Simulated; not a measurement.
The slab is Ru(0001), 3x3 cell, 3 layers, lowest layer fixed; cell 8.1 x 8.1 Å at 60°; about 4 Å thick over the host's atoms, 9 atoms held. Level of theory: PBE-D3(BJ) (plane waves to 420 eV, PAW). k mesh 4 x 4 x 1. The slab states were run without spin polarisation. Slab thickness, cell and mesh are as stated and are not converged limits. No zero-point or entropy terms are included.

End point of the saddle search for this step (that it has no second negative curvature is not shown): the adsorbed fragment of CF2 loses a further F, starting from the product of an earlier step (CF2 dissociates at its C-F bond, F on Ru and C on Ru (to a Ru site 2.7 Å from the first)). Atoms near the reaction:

```
atom     x (Å)   y (Å)  z (Å)
------  ------  ------  -----
Ru(0)   -0.088   0.045  5.208
Ru(1)    2.693   1.562  3.085
Ru(3)    1.342   2.403  5.140
Ru(6)    2.636   4.668  5.130
Ru(7)    1.347  -0.773  3.082
Ru(9)    2.763   0.058  5.202
Ru(12)   4.052   2.340  5.138
Ru(15)   1.329  -2.394  5.223
Ru(16)   4.051  -0.776  3.067
Ru(18)   5.372  -0.029  5.131
Ru(19)   0.003   1.557  3.100
Ru(21)  -1.367   2.360  5.135
Ru(22)   1.348   3.897  3.072
Ru(24)   0.051   4.665  5.127
Ru(25)  -1.348  -0.775  3.082
C(a0)    1.416  -0.765  6.245
F(a1)    1.362  -4.034  6.827
F(a2)    0.138  -0.103  7.350
```

**Question.** Which atoms move along the unstable mode, and how sharp is the barrier?

**Answer.** 
```
atom       x      y  z (unit mode)
-----  -----  -----  -------------
F(a2)  -0.71   0.51          -0.04
C(a0)   0.32  -0.16          -0.22
Ru(0)   0.06  -0.03           0.15
Ru(9)   0.08   0.03          -0.06
```
The curvature along the mode is -6.9 eV/Å^2 (its overall sign is arbitrary for the vector); the point lies 1.11 eV over the start.
